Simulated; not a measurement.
A calculation on PbI₂ (R-3m, No. 166, 6 atoms in the primitive cell; a and c are those of the hexagonal cell, which is three times as large; start mp-540789) returned lattice constant a 4.540 Å, lattice parameter c 42.577 Å, equilibrium volume per atom 42.22 Å³/atom.

Question: Which level of theory produced these numbers?
A. PBEsol
B. LDA
C. PBE-D4
D. PBE-D3(BJ)

Answer: A, PBEsol

The others give: LDA 4.464 Å, 40.947 Å, 39.25 Å³/atom; PBE-D4 4.545 Å, 41.974 Å, 41.73 Å³/atom; PBE-D3(BJ) 4.553 Å, 42.081 Å, 41.98 Å³/atom.

Unless a cell is named, each level is at its own relaxed cell (LDA 39.25, PBE-D3(BJ) 41.98, PBE-D4 41.73, PBEsol 42.22 Å³/atom).

Caveats: the relaxation could not lower the start's symmetry, so the cell can be a saddle point above a distorted one (LDA, PBE-D4, PBE-D3(BJ), PBEsol). The program's density-functional and Hartree–Fock values are scalar-relativistic unless marked +SOC, with PAW data made under PBE.

A start named mp-… is a Materials Project structure, which need not be a measured phase.
